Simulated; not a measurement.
**How far a parabola holds: energy against volume of antifluorite K2S**

Antifluorite K2S was calculated with r²SCAN (PAW). Settings: plane-wave cutoff 560 eV, 8×8×8 k mesh, Fermi–Dirac smearing 0.01 eV, scalar-relativistic PAW data made under PBE. The cell has no free parameter but its volume, all volumes share cutoff and mesh, and the runs aren't spin-polarised. Energies are free energies at the run's smearing, counted from the lowest row; static lattice.

```
V (Å³/atom)  E (meV/atom)
-----------  ------------
32.501               3.67
33.178               0.89
33.855               0.00
34.532               0.82
35.209               3.18
35.886                  ?
```

Taking a parabola for E over the 5 complete rows: With u = V - 33.9, the rows have u = -1.3990, -0.7220, -0.0450, 0.6320, 1.3090. Least squares gives E = -0.004 + 0.0131·u + 1.8686·u². Residuals (row less fit): 0.035, -0.071, 0.001, 0.069, -0.035; standard error 0.078 (degrees of freedom: 2). The fitted curve has its minimum at V = 33.9, where E = 0.00. Its curvature is d²E/dV² = 2 × 1.8686 meV/Å⁶, so B = V0·d²E/dV² × 0.1602 = 20.3 GPa.

**Question.** Predict the withheld E at V = 35.886 from the fit, and compare with the calculation.

**Answer.** u = 1.9860, so E = -0.004 + 0.0131 × 1.9860 + 1.8686 × 1.9860² = 7.392 meV/atom. The calculation gives 6.91 meV/atom, 0.482 meV/atom below the prediction (7.0 % of the range of E in the table). The row lies outside the fitted rows, so this is an extrapolation. From the scatter of the fitted rows alone, a prediction at this place has a standard error of 0.185 meV/atom, so the miss is 2.6 times that.

The residuals are curvature that a parabola lacks, not noise. A solid that stiffens under compression and softens on expansion lies above the parabola at the compressed end and under it at the expanded end, as this row does. A third-order Birch-Murnaghan fit to the whole scan has B0 = 20.2 GPa. Only scans are tabulated whose curvature falls smoothly with volume, and where the parabola meets the shown rows within 5 % of their range and misses the end by 0.1 meV or more.
